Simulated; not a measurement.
Several settings converged on TiAl (P4mm, 2 atoms in the cell)

```
TiAl
1.0
    2.84415     0.00000     0.00000
    0.00000     2.84415     0.00000
    0.00000     0.00000     4.09035
Ti Al
1 1
Direct
  0.00000   0.00000   0.01222
  0.50000   0.50000   0.50000
```

Base method: PBE, PAW files (plane waves).

Base settings: basis.ecutwfc = 30.9 Ry; kpoints.mp_grid.grid = 12 12 8; hamiltonian.xc = pbe; hamiltonian.pseudopotentials = {kind: paw} (the program's default PAW files); scf.occupations.method = gaussian; scf.occupations.width = 0.0073 Ry.

The count of work is k-points × plane waves × bands × iterations; it is no time. 

**The width of Fermi-Dirac smearing**

In this ladder: kpoints.mp_grid.grid = 20 20 13; scf.occupations.method = fermi_dirac.

Narrow widths need finer meshes than wide ones, so the last steps can hold mesh noise.

Only quantities that move along the ladder and can be compared are tabulated; pressure and forces are left out, as mesh noise rules them at narrow widths.

```csv
scf.occupations.width,free energy less the last step's (meV/atom),energy extrapolated to zero width less the last step's (meV/atom)
0.0735 Ry,-1375.65,-80.33
0.0367 Ry,-352.92,-2.82
0.022 Ry,-126.15,-2.77
0.0147 Ry,-55.36,-1.32
0.0073 Ry,-11.00,0.08
0.0037 Ry,0.00,0.00
```

Widest scf.occupations.width that holds the energy extrapolated to zero width within 0.5 meV/atom of the last step, with all finer ones: 0.0073 Ry; the step before is off by 1.3 meV/atom.

Widest scf.occupations.width that holds the free energy within 5 meV/atom: not settled: the last two steps still differ by 11 meV/atom, over half the tolerance, so the ladder does not show it.

The extrapolation to zero width removes most of the smearing's effect on the energy.

**The width of Methfessel-Paxton smearing**

In this ladder: kpoints.mp_grid.grid = 20 20 13; scf.occupations.method = methfessel_paxton.

Narrow widths need finer meshes than wide ones, so the last steps can hold mesh noise.

Only quantities that move along the ladder and can be compared are tabulated; pressure and forces are left out, as mesh noise rules them at narrow widths.

| scf.occupations.width | free energy less the last step's (meV/atom) |
|---|---|
| 0.0735 Ry | -2.46 |
| 0.0367 Ry | -0.77 |
| 0.022 Ry | 0.31 |
| 0.0147 Ry | 0.18 |
| 0.0073 Ry | -0.05 |
| 0.0037 Ry | 0.00 |

Widest scf.occupations.width that holds the free energy within 2 meV/atom of the last step, with all finer ones: 0.0367 Ry; the step before is off by 2.5 meV/atom.

**The mesh under tetrahedron occupations**

In this ladder: scf.occupations.method = tetrahedron; scf.occupations.width = default.

Only quantities that move along the ladder and can be compared are tabulated.

| kpoints.mp_grid.grid | free energy less the last step's (meV/atom) | pressure (GPa) | largest difference of a force vector from the last step's (eV/Å) | count of work / last |
|---|---|---|---|---|
| 5 5 4 | 25.90 | -1.54 | 0.070 | 0.017 |
| 6 6 4 | -2.00 | -1.74 | 0.034 | 0.029 |
| 7 7 5 | -3.41 | -1.98 | 0.014 | 0.029 |
| 9 9 7 | 0.46 | -1.94 | 0.014 | 0.057 |
| 11 11 8 | -2.14 | -1.98 | 0.001 | 0.10 |
| 14 14 10 | 0.02 | -1.97 | 0.003 | 0.21 |
| 17 17 12 | -0.22 | -1.99 | 0.003 | 0.30 |
| 22 22 15 | 0.10 | -1.98 | 0.002 | 0.59 |
| 27 27 19 | 0.00 | -1.99 | 0.000 | 1.0 |

Coarsest kpoints.mp_grid.grid that holds the pressure within 0.1 GPa of the last step, with all finer ones: 7 7 5, at 0.029 of the last step's count of work; the step before is off by 0.25 GPa.

Coarsest kpoints.mp_grid.grid that holds the free energy within 0.5 meV/atom of the last step, with all finer ones: 14 14 10, at 0.21 of the last step's count of work; the step before is off by 2.1 meV/atom.

Coarsest kpoints.mp_grid.grid that holds the forces within 0.02 eV/Å of the last step, with all finer ones: 7 7 5, at 0.029 of the last step's count of work; the step before is off by 0.034 eV/Å.

On the base run: the starting cell has typed, rounded lattice constants, without a prior relaxation at this level. Its lattice was rescaled by up to half a per cent. One atom was moved a little off its site on purpose. Spin polarisation is off. The program's pressure includes its estimate of the finite-basis (Pulay) stress.

Left out of this page: 4 runs of the series outside the window shown, repeating another row's setting, or not comparable.

Keys are those of the program.
